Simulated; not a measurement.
Start of a relaxation of (GaSb)1/(InAs)5 zinc blende (001) superlattice on GaSb:

```xyz
12
Lattice="4.3996 0.0000 0.0000 0.0000 4.3996 0.0000 0.0000 0.0000 18.4762" Properties=species:S:1:pos:R:3 pbc="T T T"
Ga     0.0000     0.0000     0.0000
Sb     2.1998     0.0000     1.5503
In     2.1998     2.1998     3.0942
As     0.0000     2.1998     4.6318
In     0.0000     0.0000     6.1693
As     2.1998     0.0000     7.7069
In     2.1998     2.1998     9.2444
As     0.0000     2.1998    10.7820
In     0.0000     0.0000    12.3196
As     2.1998     0.0000    13.8571
In     2.1998     2.1998    15.3947
As     0.0000     2.1998    16.9323
```

All values below come from PBE (plane waves to 420 eV, PAW). Spin–orbit coupling is left out. Its k-point mesh 7×7×2, Fermi–Dirac width 0.01 eV.

Held fixed: cell quantities a, b, angles; free forces relaxed under 0.02 eV/Å.

Question: What does it relax into, and how much energy is released?

Answer: The energy falls by 0.229 eV, and the end has space group Pmm2, which the start had and the run cannot lower.

```xyz
12
Lattice="4.3996 0.0000 0.0000 0.0000 4.3996 0.0000 0.0000 0.0000 18.4921" Properties=species:S:1:pos:R:3 pbc="T T T"
Ga     0.0000     0.0000    -0.1682
Sb     2.1998     0.0000     1.3655
In     2.1998     2.1998     3.1371
As     0.0000     2.1998     4.6729
In     0.0000     0.0000     6.2167
As     2.1998     0.0000     7.7501
In     2.1998     2.1998     9.2902
As     0.0000     2.1998    10.8248
In     0.0000     0.0000    12.3633
As     2.1998     0.0000    13.8988
In     2.1998     2.1998    15.4353
As     0.0000     2.1998    16.9838
```
